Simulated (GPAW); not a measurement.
A series of runs on Mg₆CuSb (Amm2, 8 atoms in the cell)

Space group Amm2 (No. 38); a = 4.8864 Å, b = 6.4939 Å, c = 10.6191 Å, α = β = γ = 90.00°

```
atom  site  symmetry       x       y       z
----  ----  --------  ------  ------  ------
Mg      4e       m..  0.5000  0.2518  0.0864
Mg      4d       m..  0.0000  0.2700  0.4128
Mg      2a       mm2  0.0000  0.0000  0.6701
Mg      2a       mm2  0.0000  0.0000  0.1619
Cu      2b       mm2  0.5000  0.5000  0.3335
Sb      2b       mm2  0.5000  0.5000  0.8362
```
(The calculation used a cell of 8 atoms; values per cell refer to that cell.)

Base run A: LDA (Perdew-Wang 92), GPAW PAW datasets LDA (gpaw-data 1.0.1) (GPAW), self-consistent single point.

Its settings: mode = pw; ecut = 850 eV; xc = LDA; kpts = 3 3 3; mesh shift (steps) = 0 0 0; occupations.name = fermi-dirac; occupations.width = 0.1 eV; nbands = -16; convergence.density = 1e-05 e/electron; convergence.energy = 1e-05 eV/electron; symmetry.symmorphic = false; symmetry.tolerance = 0.0005; maxiter = 120.

The starting cell comes from a database of computed structures (which also holds hypothetical and non-ambient phases and stackings), without a prior relaxation at this level. Spin polarisation is off. The run gives no clean gap (levels at the Fermi energy touch, overlap or are partly filled at this smearing), which alone does not show that the compound is a metal. Without a gap this mesh is coarse (it stands for a supercell whose shortest vector is 15 Å).

ΔF is the free energy per atom less that of run A. 

Run A gave: pressure (GPa) -2.96; largest force (eV/Å) 0.368.

Runs:
- B: parallel starting moments (0 0 0 0 0 0 0.05 0 μB); spinpol: default → true
- C: parallel starting moments (0 0 0 0 0 0 0.25 0 μB); spinpol: default → true
- D: parallel starting moments (0 0 0 0 0 0 1 0 μB); spinpol: default → true
- E: parallel starting moments (0 0 0 0 0 0 1.5 0 μB); spinpol: default → true

### Question
Which run ends lowest in free energy?

### Answer
Lowest: runs D, E, C, A, B: all ended within 1 meV/atom. Site moments there: Mg 0.00, Mg 0.00, Mg 0.00, Mg 0.00, Mg 0.00, Mg 0.00, Cu 0.00, Sb 0.00 μB. States that were not tried could lie lower.

| run | ΔF (meV/atom) | pressure (GPa) | largest force (eV/Å) |
|---|---|---|---|
| A | 0.00 | -2.96 | 0.368 |
| B | 0.00 | -2.96 | 0.368 |
| C | 0.00 | -2.96 | 0.368 |
| D | 0.00 | -2.96 | 0.368 |
| E | 0.00 | -2.96 | 0.368 |
